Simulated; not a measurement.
We look at the energy of one form of Si over another. The value is E(A) − E(B), in meV per atom.

A: Si (Fd-3m), 34 atoms in the cell; this is a structure built by hand that this text hasn't matched to a measured one, k-point mesh 4×4×4 on the run's own vectors.
```
Si
1.0
    0.00000     7.37185     7.37185
    7.37185     0.00000     7.37185
    7.37185     7.37185     0.00000
Si
34
Direct
  0.75456   0.75456   0.13047
  0.11953   0.88958   0.49544
  0.75456   0.75456   0.36042
  0.88958   0.11953   0.49544
  0.13047   0.36042   0.75456
  0.49544   0.49544   0.11953
  0.36042   0.13047   0.75456
  0.49544   0.49544   0.88958
  0.36042   0.75456   0.13047
  0.49544   0.11953   0.49544
  0.13047   0.75456   0.36042
  0.49544   0.88958   0.49544
  0.75456   0.13047   0.75456
  0.88958   0.49544   0.11953
  0.75456   0.36042   0.75456
  0.11953   0.49544   0.88958
  0.11953   0.49544   0.49544
  0.75456   0.36042   0.13047
  0.88958   0.49544   0.49544
  0.75456   0.13047   0.36042
  0.49544   0.88958   0.11953
  0.13047   0.75456   0.75456
  0.49544   0.11953   0.88958
  0.36042   0.75456   0.75456
  0.90794   0.90794   0.27617
  0.97383   0.34206   0.34206
  0.90794   0.90794   0.90794
  0.34206   0.97383   0.34206
  0.27617   0.90794   0.90794
  0.34206   0.34206   0.97383
  0.90794   0.27617   0.90794
  0.34206   0.34206   0.34206
  0.00000   0.00000   0.00000
  0.25000   0.25000   0.25000
```

B: Si (diamond, Fd-3m), 2 atoms in the cell, k-point mesh 10×10×10 on the run's own vectors.
```
CELL_PARAMETERS angstrom
      0.00000     2.73485     2.73485
      2.73485     0.00000     2.73485
      2.73485     2.73485     0.00000
ATOMIC_POSITIONS crystal
  Si 0.75000 0.75000 0.75000
  Si 0.50000 0.50000 0.50000
```

Computed with an electronic-structure code (plane waves, PAW), its PAW set soft_1, cutoff 420 eV, 500 eV for r2SCAN. The structures are at rest with PBE; other levels are single points on them. HSE06 runs on coarser k-point meshes, mended by the PBE difference between the two meshes. Neutral cells; Fermi-Dirac smearing of at most 0.05 eV in the solids, energies taken to zero width. The lattices are those relaxed with PBE, so at other levels the solids can be strained, which adds to the spread. Larger cells are relaxed from a start prepared with the learned potential CHGNet, on a coarser mesh till forces fall under 0.03 eV/Å, which some starts already meet. A dispersion term (D3(BJ), or D4 for r2SCAN) was computed beside these levels and is taken off wherever the name lacks it. Space groups of crystals are read within 0.01 Å. Nuclei at rest; no vibrational terms. The structures are the rest points that the relaxations reached, not proven lowest. No phonons were computed, so the higher form may be unstable once its symmetry is let go.

Give the value at the level PBE.

51 meV/atom for A less B, so Si (diamond, Fd-3m) (B) lies lower.

What do the other levels give, and how wide is the spread?


```csv
Level,value (meV/atom),less PBE
r2SCAN,81,30
HSE06,65,14
```

The levels shown span 30 meV/atom, from PBE (51) to r2SCAN (81).

The program is a first-principles code.
